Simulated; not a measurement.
This input is the reference run, LiTaO$_{3}$ (space group R3c, No. 161), computed with r2SCAN, no spin-orbit coupling:

Input:
```yaml
crystal:
  lattice:
    - [2.5683266467, 1.4828240808, 4.6003079075]
    - [-2.5683266467, 1.4828240808, 4.6003079075]
    - [0, -2.9656481616, 4.6003079075]
  atoms:
    - { symbol: Li, position: [0.7048232554, 0.7048232554, 0.7048232554] }
    - { symbol: Li, position: [0.2048232554, 0.2048232554, 0.2048232554] }
    - { symbol: Ta, position: [0.9878609565, 0.9878609565, 0.9878609565] }
    - { symbol: Ta, position: [0.4878609565, 0.4878609565, 0.4878609565] }
    - { symbol: O, position: [0.6224983715, 0.8718616641, 0.2626657524] }
    - { symbol: O, position: [0.8718616641, 0.2626657524, 0.6224983715] }
    - { symbol: O, position: [0.2626657524, 0.6224983715, 0.8718616641] }
    - { symbol: O, position: [0.7626657524, 0.3718616641, 0.1224983715] }
    - { symbol: O, position: [0.3718616641, 0.1224983715, 0.7626657524] }
    - { symbol: O, position: [0.1224983715, 0.7626657524, 0.3718616641] }
basis: { ecutwfc: 500, ecutrho_ratio: 4, xc_grid: 4, fft_grid_basis: typed }
kpoints: { mp_grid: { grid: [8, 8, 8] } }
hamiltonian:
  xc: r2scan
  dispersion: none
  pseudopotentials: { kind: paw }
scf: { occupations: { method: fermi_dirac, width: 0.05 }, convergence: { dr2_threshold: 0.000000001 } }
output: { forces: true, stress: true }
checkpoint: { write: state.ck, write_every: 1000 }
```

Task: Write the input for this change: tensile biaxial strain of 2.44 % in the plane normal to [001], as in epitaxy on a mismatched substrate; the out-of-plane cell vector and the atoms relax.

Result: 
Input:
```yaml
crystal:
  lattice:
    - [5.2619876337, 0, 0]
    - [2.6309938168, 4.5570149652, 0]
    - [2.6309938168, -1.5190049884, 4.544184151]
  atoms:
    - { symbol: Li, position: [0.5903534892, 0.7048232554, 0.1144697662] }
    - { symbol: Li, position: [0.5903534892, 0.2048232554, 0.6144697662] }
    - { symbol: Ta, position: [0.024278087, 0.9878609565, 0.9635828695] }
    - { symbol: Ta, position: [0.024278087, 0.4878609565, 0.4635828695] }
    - { symbol: O, position: [0.8654725835, 0.8718616641, 0.757025788] }
    - { symbol: O, position: [0.1148358761, 0.2626657524, 0.757025788] }
    - { symbol: O, position: [0.5056399644, 0.6224983715, 0.757025788] }
    - { symbol: O, position: [0.5056399644, 0.3718616641, 0.257025788] }
    - { symbol: O, position: [0.1148358761, 0.1224983715, 0.257025788] }
    - { symbol: O, position: [0.8654725835, 0.7626657524, 0.257025788] }
basis: { ecutwfc: 500, ecutrho_ratio: 4, xc_grid: 4, fft_grid_basis: typed }
kpoints: { mp_grid: { grid: [8, 8, 8] } }
hamiltonian:
  xc: r2scan
  dispersion: none
  pseudopotentials: { kind: paw }
scf: { occupations: { method: fermi_dirac, width: 0.05 } }
relax: { f_tol: 0.005, max_steps: 50, cell: { stress_tol: 0.01, fix: [a, b, gamma] } }
output: { forces: true, stress: true }
checkpoint: { write: state.ck, write_every: 1000 }
```
This is the input that was run; other choices of cell and start would serve too.

Stability against distortions was not tested.
